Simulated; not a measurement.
Given:

```
CELL_PARAMETERS angstrom
      4.01340     0.00000     0.00000
      0.00000     4.01340     0.00000
      2.00670     2.00670     2.83790
ATOMIC_POSITIONS crystal
  Al 0.00000 0.00000 0.00000
  As 0.25000 0.75000 0.50000
```

Space group of this cell: F-43m, zinc blende. The cell is taken as given.

Method: r2SCAN (plane waves, PAW).

The current runs along the normal of the first two printed vectors; no spin-orbit coupling. Scaled by the factor s: all lengths (ions clamped). The meshes follow the cell: 12×12×12 and 8×8 across at s = 0.98, 10×10×10 and 8×8 across at s = 1.00, 10×10×10 and 8×8 across at s = 1.02.

```tsv
s	mean pressure (GPa)	slowest mid-gap decay constant κ (1/Å)
0.98	5.3	?
1.00	0.1	0.145
1.02	-3.9	0.127
```

Take the slope of the slowest mid-gap decay constant κ against ln s from the two given rows, extrapolate to s = 0.98, and say what the run there gives.

Slope = (0.127 − 0.145) / ln 1.02 = -0.909 1/Å. The line gives 0.145 + (-0.909) × ln 0.98 = 0.163 1/Å. The run gives 0.158 1/Å, 0.005 1/Å under the line, 29 % of the predicted step.
